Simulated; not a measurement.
Structure of 3C silicon carbide, Si vacancy (periodic cell): The frame is taken from a snapshot of dynamics held at 1100 K (mean kinetic temperature of the stretch 1203 K), run with the CHGNet potential and a short-range wall. The name is that of the starting crystal, which the dynamics can distort; the cell is held at a set size, which can lie a per cent or two off the relaxed lattice, and any defect was built in by hand and is neutral. The stretch lasted under a few ps.

```xyz
63
Lattice="8.8855 0.0000 0.0000 0.0000 8.8855 0.0000 0.0000 0.0000 8.8855" Properties=species:S:1:pos:R:3 pbc="T T T"
Si     8.8179     8.7814     0.1072
C      0.9897     1.0850     3.2112
Si     0.0169     2.2746     2.2948
C      1.0835     3.2733     1.0911
Si     2.4525     0.0011     2.3000
C      3.6409     1.1962     1.1420
Si     2.1139     2.2259     0.1719
C      3.1870     3.2709     3.2983
Si     8.8702     0.1451     4.3399
C      1.2552     0.7615     8.1052
C      1.6628     3.6870     4.9928
Si     2.3326     8.8470     6.6996
C      3.4302     1.1128     5.5762
Si     2.2156     1.9772     4.3418
C      3.3336     3.3016     7.8758
Si     0.0114     4.5002     0.0458
C      1.0088     5.7447     3.2628
Si     8.6765     6.6413     2.2564
C      1.0118     7.9223     1.2488
Si     2.2097     4.4092     2.2412
C      3.2791     5.3812     1.0302
Si     2.1008     6.9492     8.8786
C      3.2970     7.7801     3.4291
Si     0.1456     4.5883     4.4428
C      1.1256     5.7056     7.7344
Si     0.0293     6.7500     6.5727
C      1.0910     7.8590     5.4026
Si     2.2727     4.4032     6.6853
C      3.2726     5.5905     5.5513
Si     2.1725     6.7546     4.3076
C      3.3531     7.6100     7.7919
Si     4.5073     8.8328     0.0695
C      5.5211     1.1027     3.4420
Si     4.5210     2.4111     2.2515
C      5.6945     3.5325     1.1184
Si     6.6195     8.7594     2.2930
C      7.5590     1.1048     1.1256
Si     6.5950     2.2208     0.0363
C      7.7908     3.3809     3.5560
Si     4.6424     0.1029     4.5950
C      5.4765     1.0543     7.7483
Si     4.3816     2.2460     6.7426
C      5.4901     3.1726     5.7745
Si     6.7816     0.0257     6.5866
C      7.5508     0.9440     5.1380
Si     6.5653     2.3500     4.2900
C      7.5632     3.4862     7.9457
Si     4.4658     4.4143     0.0434
C      5.5236     5.3244     3.3424
Si     4.5437     6.3341     1.9938
C      5.6123     7.5920     1.1070
Si     6.7047     4.4918     2.2251
C      7.8966     5.6817     1.0546
Si     6.5715     6.7012     8.6387
C      7.7314     7.7000     3.4057
Si     4.3220     4.2256     4.6069
C      5.5538     5.6084     7.6090
Si     4.4024     6.8028     6.4498
C      5.7093     7.9270     5.5647
Si     6.6173     4.3473     6.6991
C      7.7870     5.4954     5.7807
Si     6.5847     6.4729     4.5950
C      7.7065     7.6802     7.5145
```

Level of theory: PBE, scalar-relativistic without spin-orbit coupling (plane waves to 420 eV, PAW). Sampling: a 2×2×2 Γ-centred mesh; Fermi-Dirac width 0.01 eV; collinear spin, started from moments on atoms next to the defect (it ended at a net 2.0 μB; no other start was tried, so the spin state can be metastable).

Problem. What static pressure (without the ions' kinetic part) does the frame have on this sampling and cutoff?

Solution. -2.07 GPa

Problem. Which atoms bear the largest forces, and how large is the r.m.s. force component?

Solution. Si7 (5.42 eV/Å along [0.64, -0.53, -0.56]), C43 (5.16 eV/Å along [0.27, 0.50, -0.82]), Si46 (4.76 eV/Å along [0.09, -0.53, 0.84]), C63 (4.69 eV/Å along [0.22, 0.46, 0.86]), C59 (4.59 eV/Å along [-0.57, -0.81, -0.15]), C39 (4.47 eV/Å along [0.37, 0.36, -0.86]), C11 (4.39 eV/Å along [-0.40, -0.49, 0.77]), Si18 (4.27 eV/Å along [0.75, 0.65, 0.12]). The r.m.s. component is 1.75 eV/Å.
